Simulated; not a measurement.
# How the lattice parameter c of graphite (C, P6₃/mmc, No. 194, 4 atoms in the cell; start COD 9011577) moves with the method

No measured value is used here.

Problem. Put these levels in order of the lattice parameter c that they give for graphite (C, P6₃/mmc, No. 194, 4 atoms in the cell; start COD 9011577), smallest first: LDA, PBE, PBEsol, r²SCAN.

Solution. LDA (6.653 Å), r²SCAN (7.059 Å), PBEsol (7.281 Å), PBE (8.760 Å)

No dispersion correction was added at any level. Dispersion largely binds graphite's layers, so the spacing along c depends strongly on the functional.

PBE, r²SCAN, PBEsol, LDA: the relaxation could not lower the start's symmetry, so the cell can be a saddle point above a distorted one. Cutoffs differ between the levels. The program's density-functional and Hartree–Fock values are scalar-relativistic unless marked +SOC, with PAW data made under PBE.
